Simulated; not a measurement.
Cost and result by functional for the adsorption energy of CO on the 1x1 (100) surface of rock-salt TiC (cut with top plane C + Ti), one in a 2x2 cell, started at the site 'top C', in the program (plane waves, PAW). Single points on the PBE structure, on one kind of machine; costs are rough ratios of the slab run's core time (references not counted) to the cheapest single point. r2SCAN's cost holds its higher cutoff (500 against 420 eV). Differences are taken against r2SCAN for comparison alone: no measured value is at hand, so the table doesn't rank accuracy.

Host crystal: rock-salt TiC, a metal or without a clear band gap (PBE).

Slab: 34 atoms, 6.6 Å thick at the start under the adsorbate (thin: gaps and levels are the slab's own); k 5x5x1, smearing 0.1 eV, dipole-corrected; 16 atoms held, the rest relaxed; symmetry of the start imposed; no spin, no spin-orbit, no U, no dispersion correction. At the end it is bonded to C. In PBE it is, or lies within 0.03 eV of, the lowest of the starts that converged. These notes are the PBE run's. Adsorption energies are against CO(g). A negative adsorption energy means that the adsorbate is more stable on the surface than in its reference.

```
functional                     relative cost  adsorption energy (eV)  less r2SCAN (eV)
-----------------------------  -------------  ----------------------  ----------------
RPBE                                       1                   -1.00              0.40
r2SCAN                                     2                   -1.40              0.00
PBE (the relaxed run's value)              –                   -1.36              0.05
```

The values span 0.40 eV, while the single points' costs differ by a factor of roughly 2. Differences are of unrounded values.

The program is an electronic-structure code.
